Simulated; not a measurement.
Reference: ZnS (P6_3mc), r2SCAN with spin-orbit coupling, rigid bands (plane waves, PAW); axes and stresses refer to this cell.

```
CELL_PARAMETERS angstrom
      3.78213     0.00000     0.00000
     -1.89107     3.27542     0.00000
      0.00000     0.00000     6.20780
ATOMIC_POSITIONS crystal
  Zn 0.33333 0.66667 0.00042
  Zn 0.66667 0.33333 0.50042
  S  0.33333 0.66667 0.37458
  S  0.66667 0.33333 0.87458
```

- hole conductivity mass = 1.14 mₑ
- Seebeck coefficient, p-type 1e19 cm⁻³ = 360 μV/K
- hole mass along z = 1.50 mₑ

### Question
Change: biaxial stress in the c plane of -3 GPa (compression positive). What happens to hole conductivity mass, Seebeck coefficient, p-type 1e19 cm⁻³, hole mass along z?

### Answer
hole conductivity mass drops to 0.89 mₑ; Seebeck coefficient, p-type 1e19 cm⁻³ decreases to 328 μV/K; hole mass along z shrinks to 0.52 mₑ.

### Question
Change: biaxial stress in the c plane of 3 GPa (compression positive). What happens to hole conductivity mass, Seebeck coefficient, p-type 1e19 cm⁻³, hole mass along z?

### Answer
hole conductivity mass decreases to 1.07 mₑ; Seebeck coefficient, p-type 1e19 cm⁻³ moves little, to 351 μV/K; hole mass along z moves little, to 1.55 mₑ.

### Question
Change: hydrostatic pressure of -2 GPa (compression positive). What happens to hole conductivity mass, Seebeck coefficient, p-type 1e19 cm⁻³, hole mass along z?

### Answer
hole conductivity mass increases to 1.18 mₑ; Seebeck coefficient, p-type 1e19 cm⁻³ moves little, to 364 μV/K; hole mass along z moves little, to 1.54 mₑ.

### Question
Change: hydrostatic pressure of 1 GPa (compression positive). What happens to hole conductivity mass, Seebeck coefficient, p-type 1e19 cm⁻³, hole mass along z?

### Answer
hole conductivity mass moves little, to 1.13 mₑ; Seebeck coefficient, p-type 1e19 cm⁻³ moves little, to 358 μV/K; hole mass along z moves little, to 1.49 mₑ.

### Question
Change: hydrostatic pressure of 6 GPa (compression positive). What happens to hole conductivity mass, Seebeck coefficient, p-type 1e19 cm⁻³, hole mass along z?

### Answer
hole conductivity mass decreases to 1.06 mₑ; Seebeck coefficient, p-type 1e19 cm⁻³ moves little, to 351 μV/K; hole mass along z shrinks to 1.42 mₑ.

### Question
Change: uniaxial stress along c of 2 GPa (compression positive). What happens to hole conductivity mass, Seebeck coefficient, p-type 1e19 cm⁻³, hole mass along z?

### Answer
hole conductivity mass moves little, to 1.14 mₑ; Seebeck coefficient, p-type 1e19 cm⁻³ rises to 372 μV/K; hole mass along z shrinks to 1.00 mₑ.

Masses are for dilute carriers at 300 K, harmonic means over directions unless an axis is named. Seebeck coefficients are for the stated density at 300 K, with one relaxation time for all states and whether or not that doping can be reached. Stresses and pressures are the targets of the relaxation.  The structure type is held under load, also where the real crystal would transform.

ZnS (P6_3mc) is not the form stable at room temperature and pressure; it is a metastable, high-pressure, high- or low-temperature or hypothetical form.
